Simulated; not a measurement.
A bare Ru wire along [11-20], 7 atoms a period, relaxed period 2.609 Å, atoms relaxed at each strain.

```
strain  energy (meV a period)  axial force (nN)
------  ---------------------  ----------------
-0.015                  +36.4             -3.05
+0.015                  +33.0             +2.64
```

Computed with PBE (plane waves to 420 eV, PAW). Mesh 1×1×24. No spin polarisation, so a magnetic state wasn't tested. It repeats along c; a and b span vacuum. An idealised model, cut from the bulk lattice. It keeps the symmetry and period of its start, so it need not be a minimum against all distortions. Buckling under compression is shut out by symmetry and the short period. Energies are free energies at a Fermi–Dirac width of 0.05 eV, from the unstrained cell.

Largest distance between nuclei across the axis 4.7 Å.

Problem. Work out the axial stiffness dF/dε in two ways, and what it means for a modulus.

Solution. From the forces: (+2.64 − (-3.05))/0.030 = 190 nN. From the energies: (E₊ + E₋)/(ε² c) = 0.0694 eV/(0.015² × 2.609 Å) = 118.2 eV/Å = 189 nN. The two agree to within 1 %. A modulus needs an area, which is a convention at this size: a disc as wide as the nuclei (4.7 Å) gives 1095 GPa, one 2.5 Å wider 467 GPa.
